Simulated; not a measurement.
Consider Mn4N (space group Pm-3m, No. 221; a = 3.686 Å; ferrimagnetic, with the corner Mn moment opposite to the three smaller face-centre ones; a cell from a computed database, its experimental status unchecked).

All numbers come from plane-wave PAW DFT at the PBEsol level (unnamed code 420 eV), no spin-orbit coupling.

Base values:

The pressure comes out as 0.0 GPa.

Modification: the cell is scaled by 0.9576 in all directions; the atoms relax in the strained cell.

Estimate the effect on the pressure.

The pressure goes from zero to 45.8 GPa.

Estimate the effect on the energy relative to the base.

The energy increases by 154 meV/atom.

The magnetic state is the one reached from the starting moments; the real material's order can differ, and small cells can't hold many antiferromagnetic ones. Whether these cells are dynamically stable was not tested. Seeded moments were not kept for the base.
